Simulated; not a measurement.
```xyz
32
Lattice="4.0478 0.0000 0.0000 0.0000 6.6466 0.0000 0.0000 0.0000 29.0092" Properties=species:S:1:pos:R:3 pbc="T T T"
Zn     0.0000    -0.0683    -0.0224
Se     0.0000     2.4133     0.0664
Zn     2.0239     3.2584     1.2180
Se     2.0239     5.7421     1.1544
Zn     2.0239    -0.0723     3.4947
Se     2.0239     2.4158     3.5455
Zn     0.0000     3.2537     4.7080
Se     0.0000     5.7404     4.6658
Zn     0.0000    -0.0696     7.0016
Se     0.0000     2.4171     7.0438
Zn     2.0239     3.2510     8.2149
Se     2.0239     5.7391     8.1641
Zn     2.0239    -0.0649    10.4916
Se     2.0239     2.4188    10.5552
Zn     0.0000     3.2550    11.7320
Se     0.0000     5.7366    11.6432
Cd     0.0000     0.0422    14.1232
S      0.0000     2.5883    13.9845
Cd     2.0239     3.3810    15.3137
S      2.0239     5.9191    15.4556
Cd     2.0239     0.0601    17.8830
S      2.0239     2.6015    17.7526
Cd     0.0000     3.3813    19.0811
S      0.0000     5.9229    19.2046
Cd     0.0000     0.0580    21.6377
S      0.0000     2.5996    21.5142
Cd     2.0239     3.3834    22.8358
S      2.0239     5.9248    22.9662
Cd     2.0239     0.0577    25.4051
S      2.0239     2.5958    25.2632
Cd     0.0000     3.3656    26.5956
S      0.0000     5.9117    26.7343
```

Values marked by level come from PBE (plane waves to 420 eV, PAW); HSE06 (plane waves to 420 eV, PAW). Geometries and values that name no level are of the first. Scalar-relativistic, without spin–orbit coupling; PBE gaps are too small against experiment. Its k-point mesh 6×4×1, Fermi–Dirac width 0.01 eV. HSE06 ran on meshes of its own (5×3×3); its edges and gaps are taken over the mesh and over extra points off it, mostly where PBE has its edges.

This cell holds two materials in layers. Name them, and give its gap and band alignment.

A (10-10) superlattice of 4 layers of ZnSe and 4 of CdS (both in the wurtzite type), in-plane lattice that of ZnSe; the cell holds Zn8Se8Cd8S8 (ZnSe held in this type, which need not be the stable form). Offsets are the edge of CdS less that of ZnSe.
| Property | Value |
|---|---|
| strain of bulk CdS held on this lattice, in plane and along the normal | -3.54 and -2.67 %, then +3.37 % |
| PBE gap of the superlattice over the mesh and listed points off it | 1.00 eV |
| valence offset, CdS less ZnSe (PBE) | -0.27 eV |
| valence offset, CdS less ZnSe (HSE06 edges on the PBE line-up) | -0.29 eV |
